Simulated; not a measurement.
Consider Mo$_{3}$Si in the A15 (Cr3Si type) structure (space group Pm-3n, No. 223).

```yaml
crystal:
  lattice:
    - [4.90609, 0.00000, 0.00000]
    - [0.00000, 4.90609, 0.00000]
    - [0.00000, 0.00000, 4.90609]
  atoms:
    - { symbol: Si, position: [0.50000, 0.50000, 0.50000] }
    - { symbol: Si, position: [0.00000, 0.00000, 0.00000] }
    - { symbol: Mo, position: [0.00000, 0.50000, 0.25000] }
    - { symbol: Mo, position: [0.00000, 0.50000, 0.75000] }
    - { symbol: Mo, position: [0.25000, 0.00000, 0.50000] }
    - { symbol: Mo, position: [0.75000, 0.00000, 0.50000] }
    - { symbol: Mo, position: [0.50000, 0.25000, 0.00000] }
    - { symbol: Mo, position: [0.50000, 0.75000, 0.00000] }
```

Cartesian axes are those of the cell as printed.

All numbers come from PBE (PAW, no SOC), earlier PAW set.

Before the change:

The volume per atom comes out as 14.76 Å³, the pressure is 0.0 GPa and the band gap comes out as zero.

One thing is altered: biaxial strain +0.78 %, plane normal [110], relaxed out of plane (Cartesian); in-plane vectors clamped, the third vector and the atoms free.

Question: What does the calculation give for the energy relative to the base, volume per atom, pressure and band gap after the change?

Answer: The energy goes up by 2.5 meV/atom; the volume per atom increases by 0.14 Å³ to 14.90 Å³; the pressure (mean of the normal stresses, compression positive) goes from zero to -2.3 GPa; the band gap is still zero.

Without a gap, meshes like the base's 10×10×10 leave anisotropic stresses uncertain by several tenths of a GPa, and small strain energies with them. Whether these cells are dynamically stable was not tested. The final runs are not spin-polarised.
